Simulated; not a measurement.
**BaZrO3: response to strain**

Start from BaZrO3 in the cubic perovskite structure (space group Pm-3m, No. 221; a = 4.2272 Å). Axes: x, y, z lie along the cube axes.

Strains are applied to the cell and any free atomic positions relax; under biaxial strain the out-of-plane vector relaxes too.

All numbers come from Kohn–Sham DFT with the PBE functional, run with PAW and 420 eV plane waves, without spin-orbit coupling.

Notes on the quantities. energy relative to the base: free energy F.

```tsv
case	energy relative to the base	out-of-plane strain	electron mass
base	0 meV/atom	–	–
biaxial strain +0.60 %, plane normal [001], relaxed out of plane	+1.1 meV/atom	-0.32 %	2.8 mₑ out of plane, 0.36 mₑ in plane (at Γ)
biaxial strain +1.20 %, plane normal [001], relaxed out of plane	+4.2 meV/atom	-0.62 %	2.8 mₑ out of plane, 0.37 mₑ in plane (at Γ)
biaxial strain +1.80 %, plane normal [001], relaxed out of plane	+9.4 meV/atom	-0.92 %	2.7 mₑ out of plane, 0.37 mₑ in plane (at Γ)
biaxial strain +2.40 %, plane normal [001], relaxed out of plane	+16 meV/atom	-1.20 %	2.7 mₑ out of plane, 0.38 mₑ in plane (at Γ)
biaxial strain +3.00 %, plane normal [001], relaxed out of plane	+25 meV/atom	-1.47 %	2.7 mₑ out of plane, 0.38 mₑ in plane (at Γ)
```

The levels and masses belong to the bands next to the band gap. Masses are band curvatures over ±0.01 Å⁻¹ around the edge. No phonon test of stability was made.
